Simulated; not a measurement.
BeTe under load (space group I-4m2), PBEsol with spin-orbit coupling, rigid bands. Condition of this run: biaxial stress xx = yy = 1 GPa (compression positive) (the target of the relaxation). Band gap 1.44 eV, N_c = 1.57e19 cm⁻³ and N_v = 5.74e18 cm⁻³ at 300 K, conductivity masses along z (a = (0.00, 2.78, 2.82) Å; b = (2.78, 0.00, 2.82) Å; c = (2.78, 2.78, 0.00) Å) of 0.267 mₑ (electrons) and 0.419 mₑ (holes). Take k_BT = 0.02585 eV.

Question: What built-in voltage has an abrupt junction with N_A = 1e16 and N_D = 1e18 cm⁻³, all dopants ionised?

Answer: V_bi = E_g/e − (k_BT/e) ln(N_c N_v/(N_A N_D)) = 1.44 − 0.02585 × 9.11 = 1.20 V, for the computed gap.

Question: A film of it is 2 nm thick, with its normal along the direction named. Estimate the confinement energies in an infinite well.

Answer: ħ²π²/(2m t²) = 0.376 eV·nm²/(m/mₑ × t²) gives 352 meV for electrons and 224 meV for holes, so the gap would widen to about 2.02 eV. Finite barriers and nonparabolic bands lower this, and with several valleys or bands the heaviest mass along the normal sets the lowest level, not this average.

Question: Find the intrinsic carrier density and the intrinsic Fermi level.

Answer: n_i = √(N_c N_v) exp(−E_g/2k_BT) = 9.49e18 × exp(−27.85) = 7.6e6 cm⁻³. The level lies (k_BT/2) ln(N_v/N_c) = -13 meV from mid-gap (positive towards the conduction band). Each 0.1 eV added to the gap lowers n_i by a factor of 6.9.

Rigid bands with the computed gap; masses take one relaxation time for all states.
